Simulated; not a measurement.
Carrier properties of AlP (I-4m2)

Input:

```
AlP
1.0
    0.00000     2.71464     2.79762
    2.71464     0.00000     2.79762
    2.71464     2.71464     0.00000
Al P
1 1
Direct
  0.00000   0.00000   0.00000
  0.75000   0.75000   0.75000
```

These are PBEsol with spin-orbit coupling, rigid bands (plane waves, PAW) values and carry that method's errors. Condition of this run: uniaxial stress zz = -2 GPa (compression positive) (the target of the relaxation). How the cell was made: cell and atoms relaxed with PBEsol, then loaded as said.

```
Item                                                                                                                                                              Result
---------------------------------------------------------------------------------------------------------------------------------------  -------------------------------
band gap                                                                                                                                                         1.35 eV
electron conductivity mass (300 K, dilute)                                                                                               0.39 (x), 0.39 (y), 0.27 (z) mₑ
hole conductivity mass (300 K, dilute)                                                                                                   0.52 (x), 0.52 (y), 0.71 (z) mₑ
effective density of states N_c (300 K)                                                                                                                      1.2e19 cm⁻³
effective density of states N_v (300 K)                                                                                                                      2.9e19 cm⁻³
density-of-states mass, electrons                                                                                                                                0.61 mₑ
density-of-states mass, holes                                                                                                                                    1.10 mₑ
Seebeck coefficient, n-type 1e19 cm⁻³, 300 K                                                                                                                   -233 μV/K
best n-type power factor at 300 K for τ = 10 fs (best axis; densities from 1e16 to 1e21 cm⁻³ tried, whether or not they can be reached)      6.8 μW/(cm·K²) at 3e19 cm⁻³
Seebeck coefficient, p-type 1e19 cm⁻³, 300 K                                                                                                                    353 μV/K
```

Rigid bands; masses and Seebeck coefficients take one relaxation time τ for all states and one kind of carrier; polarons and phonon drag are left out.
